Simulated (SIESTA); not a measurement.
## Refining one setting for RbMg6Ni (Amm2, 8 atoms in the cell)

```yaml
crystal:
  lattice:
    - [4.48915, 0.00000, 0.00000]
    - [0.00000, 3.17135, 7.50030]
    - [0.00000, -3.17135, 7.50030]
  atoms:
    - { symbol: Rb, position: [0.00000, 0.21146, 0.21146] }
    - { symbol: Mg, position: [0.50000, 0.78371, 0.29873] }
    - { symbol: Mg, position: [0.50000, 0.29873, 0.78371] }
    - { symbol: Mg, position: [0.50000, 0.82105, 0.82105] }
    - { symbol: Mg, position: [0.00000, 0.65155, 0.17447] }
    - { symbol: Mg, position: [0.00000, 0.17447, 0.65155] }
    - { symbol: Mg, position: [0.00000, 0.65701, 0.65701] }
    - { symbol: Ni, position: [0.50000, 0.40204, 0.40204] }
```

Method of the run: GGA PBEsol, numerical atomic orbitals TZP, PseudoDojo PBEsol standard norm-conserving potentials (rewritten from UPF to PSML) (SIESTA).

The starting cell comes from a database of computed structures (which also holds hypothetical and non-ambient phases and stackings), without a prior relaxation at this level. Spin polarisation is off. Values carry the incompleteness of an atom-centred basis.

Held fixed: XC.functional = GGA; XC.authors = PBEsol; potentials = PseudoDojo PBEsol standard; PAO.BasisSize = TZP; PAO.EnergyShift = 0.01 Ry; kgrid.MonkhorstPack = 5 4 4; OccupationFunction = FD; ElectronicTemperature = 0.1 eV; MaxSCFIterations = 150; SCF.Mixer.Method = Pulay; SCF.Mixer.Weight = 0.25; SCF.Mixer.History = 8; SCF.DM.Tolerance = 1.0E-05.

ΔF is the free energy per atom less that of the last row (700 Ry).

| MeshCutoff | ΔF (meV/atom) | pressure (GPa) | largest force (eV/Å) |
|---|---|---|---|
| 210 Ry | -11.9 | -0.06 | 0.445 |
| 245 Ry | -11.9 | -0.06 | 0.445 |
| 280 Ry | -6.5 | -0.12 | 0.442 |
| 315 Ry | -3.3 | -0.13 | 0.451 |
| 350 Ry | -3.1 | -0.13 | 0.449 |
| 402 Ry | -1.81 | -0.16 | 0.446 |
| 455 Ry | -1.27 | -0.17 | 0.445 |
| 525 Ry | -0.58 | -0.18 | 0.445 |
| 612 Ry | 0.01 | -0.17 | 0.445 |
| 700 Ry | 0.00 | -0.17 | 0.445 |

Energy within 10 meV/atom of the last row: from MeshCutoff = 280 Ry on; the one before it is off by 12 meV/atom.

Left out of this page: 2 runs of the series unsound by tests on forces, stress, charge or solver warnings.
